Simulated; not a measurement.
**NiAl (1 1 1) on corundum (0 0 1) (film strained to the substrate, started from cuts of the bulks and a machine-learned relaxation; slabs Al36O54 and Al24Ni20, which can lie off the formulas)**

A periodic stack without vacuum, NiAl (1 1 1) on corundum (0 0 1) (film strained to the substrate, started from cuts of the bulks and a machine-learned relaxation; slabs Al36O54 and Al24Ni20, which can lie off the formulas): substrate slab Al36O54, film Al24Ni20, surface cells [[-1, 1], [-2, -1]] and [[-2, 2], [-2, 0]], film strained by +1.8 and +1.8 %, outermost planes Al/Al and Al/Al as cut, which need not be the usual terminations and can put a slab off its formula.

The start was prepared with a machine-learned potential, and the result is one local minimum, with the in-plane cell held and forces under 0.04 eV/Å; the film can end far from its bulk form.

Method: PBE (plane waves to 420 eV, PAW). No spin–orbit coupling; the runs are not spin-polarised; PBE gaps are too small against experiment. Its k-point mesh 4×4×1, Fermi–Dirac width 0.05 eV.

The interface area is 60.1 Å² and the period is 23.46 Å. The heights between the nearest atoms of the two slabs at the two interfaces is 0.40 and 1.39 Å and the Al–Al contacts across the interfaces within 1.22 times the sum of covalent radii is 11, mean 2.71 Å. The Al–O contacts across the interfaces within 1.22 times the sum of covalent radii is 8, mean 1.95 Å and the Al–Ni contacts across the interfaces within 1.22 times the sum of covalent radii is 6, mean 2.48 Å.

```xyz
134
Lattice="8.3286 0.0004 -0.0770 4.1647 7.2129 0.0431 -0.2373 -1.3125 23.4458" Properties=species:S:1:pos:R:3 pbc="T T T"
Al     8.1822     4.7889     2.6058
Al     4.0188     2.3817     2.3874
Al     8.1805    -0.0226     2.6042
Al     7.0847     2.2811     0.7250
Al     2.3551    -0.1994     0.7424
Al    10.8922     5.1432     0.7058
Al     9.5854     2.4125     2.2593
Al     5.3730    -0.0137     2.2705
Al     5.4118     4.7619     2.3173
Al     6.7752     2.3480     4.3600
Al     2.6454    -0.0022     4.3682
Al    11.0098     4.7434     4.3466
O      5.4428     3.2226     1.1164
O      1.0788     0.8142     1.4250
O      9.4661     5.6037     1.5576
O      8.2215     3.2803     1.5450
O      3.9991     0.7499     1.1056
O      4.0912     5.7210     1.4560
O      8.3122     1.6076     3.5888
O      8.3033     6.4633     3.6314
O      4.1025     3.9784     3.4364
O      2.5948     1.6375     3.4235
O     10.8735     6.4640     3.6241
O      6.6751     4.0295     3.6132
O      9.5979     3.8364     3.5874
O      5.3798     1.5014     3.4033
O      5.3842     6.2569     3.6659
O      2.5610     3.2372     1.1312
O      6.8422     0.6566     1.3741
O      6.8305     5.5209     1.5851
Al     6.8427     2.3259     7.0644
Al     2.6778    -0.0537     7.0688
Al    10.9825     4.7250     7.0525
Al     9.5527     2.3934     4.8883
Al     5.4161    -0.0994     4.8993
Al     5.4752     4.7764     4.9435
Al     8.2063     4.7436     6.5996
Al     4.0596     2.3428     6.5889
Al     8.2238    -0.0713     6.5059
Al     9.6253     2.3070     8.8182
Al     5.4619    -0.0864     8.6995
Al     5.4623     4.7162     8.7397
O      8.0837     3.0847     5.7645
O      3.9346     0.6980     5.7344
O      3.9454     5.4561     5.7873
O      6.7990     0.8772     5.7144
O      6.8278     5.6998     5.7993
O      2.6649     3.2658     5.7785
O      6.9682     3.9777     7.9375
O      2.7776     1.5980     7.9839
O     11.1242     6.3970     7.9081
O      9.5109     3.9667     7.9625
O      5.3364     1.5939     7.9009
O      5.3415     6.4113     7.9675
O      8.2424     1.3935     7.9214
O      8.2349     6.1978     7.9369
O      4.0481     3.7992     7.9626
O      5.5348     3.0865     5.7418
O      1.4019     0.7080     5.7597
O      9.7143     5.4638     5.7804
Al     9.6883     2.2777    11.5985
Al     5.4856    -0.0739    11.3295
Al     5.4873     4.6847    11.3447
Al     8.2684     4.6747     9.2710
Al     4.0713     2.3370     9.2798
Al     8.2254    -0.0855     9.2030
Al     6.8242     2.3027    11.0631
Al     2.7317    -0.1616    10.8098
Al    11.0501     4.7114    11.0644
Al     8.1039     4.7631    12.9634
Al     4.4363     2.4574    13.1615
Al     8.2180    -0.4937    12.9505
O      2.5863     3.0326    10.2798
O      6.7642     0.6656    10.0654
O      6.7477     5.4368    10.0585
O      1.3189     0.8305    10.2249
O      9.6261     5.6146    10.1134
O      5.4832     3.2400    10.0707
O      5.5776     1.5092    12.1734
O      1.5114    -0.8513    12.2811
O      9.6958     3.9488    12.5340
O      8.2800     1.4073    12.5689
O      3.9594    -0.7753    12.1458
O      4.1004     4.0208    12.3125
O      6.8352     3.8256    12.2077
O      2.8174     1.5282    12.6379
O     10.9425     6.1800    12.1780
O      8.3772     3.0101    10.2265
O      4.1798     0.6441    10.0427
O      4.2003     5.4626    10.1537
Al     2.8263    -0.0458    13.5447
Al     7.8188     1.5847    14.4164
Al     5.7166     4.6899    14.6784
Al    10.2799     4.6309    14.3661
Ni     3.7545     6.0658    15.3447
Ni     7.9073     5.7504    15.2219
Ni     1.6115     2.3779    15.5435
Ni     5.7263     2.4080    15.3645
Al     3.7151     3.5275    16.1595
Al     7.8836     3.5402    16.1807
Al     1.6347    -0.0385    16.0522
Al     5.7598    -0.0408    15.7919
Ni     7.8181     1.1183    16.8602
Ni     3.7330     1.0859    16.6841
Ni     9.9851     4.8012    16.8270
Ni     5.8012     4.7682    17.0457
Al     3.7168     5.9525    17.8181
Al     7.8934     5.9346    17.7304
Al     1.6217     2.3709    17.8690
Al     5.7924     2.3416    17.7760
Ni     7.8615     3.5403    18.7331
Ni     3.7567     3.5904    18.6837
Ni     5.7971    -0.0990    18.3874
Ni     1.6281    -0.0550    18.5295
Al     7.8595     1.1221    19.3618
Al     3.7369     1.1191    19.1707
Al     9.9775     4.7436    19.3672
Al     5.8177     4.7710    19.4861
Ni     7.9394     5.9021    20.2459
Ni    12.0514     5.9399    20.2684
Ni     5.8108     2.3786    20.2475
Ni     9.9036     2.3387    20.2208
Al     7.8925     3.5333    21.3240
Al     3.6865     3.5709    21.1385
Al     5.8386    -0.0615    20.9571
Al     1.6466    -0.1126    21.0311
Ni     3.7313     1.1316    21.4970
Ni     7.7571     1.1039    21.8503
Ni     5.8688     4.8501    21.9405
Ni    10.0435     4.6652    21.8677
Al     8.2406     6.2296    22.7026
Al    12.0724     5.9444    22.7740
Al     5.4227     2.4487    22.6928
Al    10.0638     1.8556    22.6512
```
